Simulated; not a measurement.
The parent structure is KF in the rock salt structure (space group Fm-3m, No. 225; a = 5.307 Å). Axes: x, y, z lie along the cube axes.

Computed with DFT with PBEsol, PAW potentials and a 420 eV plane-wave cutoff, without spin-orbit coupling.

Strains are applied to the cell and any free atomic positions relax; under biaxial strain the out-of-plane vector relaxes too.

One change was made to it. Results:

```csv
quantity,base,after
"valence-band top at Γ (three highest levels, from the VBM)","0.00, 0.00, 0.00 eV","0.00, -0.06, -0.06 eV"
band gap,6.15 eV,5.87 eV
electron mass,0.54 mₑ (at Γ),"0.57 mₑ out of plane, 0.53 mₑ in plane (at Γ)"
gap character,direct at Γ,direct at Γ
```

Question: What was done to the base?
A. biaxial strain +1.00 %, plane normal [001], relaxed out of plane
B. biaxial strain +2.00 %, plane normal [001], relaxed out of plane
C. biaxial strain −3.00 %, plane normal [001], relaxed out of plane
D. biaxial strain +3.00 %, plane normal [001], relaxed out of plane
E. biaxial strain −0.50 %, plane normal [001], relaxed out of plane

Answer: D, biaxial strain +3.00 %, plane normal [001], relaxed out of plane. For comparison, the band gap in the other runs: biaxial strain +1.00 %, plane normal [001], relaxed out of plane gives 6.06 eV; biaxial strain +2.00 %, plane normal [001], relaxed out of plane gives 5.96 eV; biaxial strain −3.00 %, plane normal [001], relaxed out of plane gives 6.36 eV; biaxial strain −0.50 %, plane normal [001], relaxed out of plane gives 6.19 eV.

Effective masses come from finite differences of ±0.01 Å⁻¹. No phonon test of stability was made. k-point labels follow each cell's own Brillouin zone.
